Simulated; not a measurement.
# (GaSb)6/(InAs)9 zinc blende (111) superlattice on InP

A (111) superlattice of 6 double layers of GaSb and 9 of InAs (both in the zinc blende type), in-plane lattice that of InP; the cell holds Ga6Sb6In9As9.

Method: PBE (plane waves to 420 eV, PAW). Scalar-relativistic, without spin–orbit coupling; with elements this heavy it can move edges by tenths of an eV. Its k-point mesh 9×9×1, Fermi–Dirac width 0.01 eV.

period: 54.85 Å
in-plane lattice vector: 4.214 Å
strain of bulk GaSb held on this lattice, in plane and along the normal: -4.09 %, then +1.91 %
strain of bulk InAs held on this lattice, in plane and along the normal: -3.66 %, then +2.19 %
PBE gap of the superlattice over the mesh and listed points off it: 0.09 eV (an upper bound: bands may come closer or cross between these points; PBE leaves both strained bulks without a gap)
slope of the mean potential energy in GaSb: -0.9 MV/cm × e
slope of the mean potential energy in InAs: +0.7 MV/cm × e

```
CELL_PARAMETERS angstrom
      4.21436     0.00000     0.00000
     -2.10718     3.64974     0.00000
      0.00000     0.00000    54.85116
ATOMIC_POSITIONS crystal
  Ga 0.00000 0.00000 0.99895
  Sb 0.00000 0.00000 0.04816
  Ga 0.33333 0.66667 0.06591
  Sb 0.33333 0.66667 0.11479
  Ga 0.66667 0.33333 0.13257
  Sb 0.66667 0.33333 0.18145
  Ga 0.00000 0.00000 0.19923
  Sb 0.00000 0.00000 0.24809
  Ga 0.33333 0.66667 0.26589
  Sb 0.33333 0.66667 0.31474
  Ga 0.66667 0.33333 0.33252
  Sb 0.66667 0.33333 0.38108
  In 0.00000 0.00000 0.40421
  As 0.00000 0.00000 0.45234
  In 0.33333 0.66667 0.47033
  As 0.33333 0.66667 0.51881
  In 0.66667 0.33333 0.53678
  As 0.66667 0.33333 0.58531
  In 0.00000 0.00000 0.60326
  As 0.00000 0.00000 0.65180
  In 0.33333 0.66667 0.66975
  As 0.33333 0.66667 0.71831
  In 0.66667 0.33333 0.73626
  As 0.66667 0.33333 0.78484
  In 0.00000 0.00000 0.80279
  As 0.00000 0.00000 0.85138
  In 0.33333 0.66667 0.86931
  As 0.33333 0.66667 0.91796
  In 0.66667 0.33333 0.93590
  As 0.66667 0.33333 0.98488
```
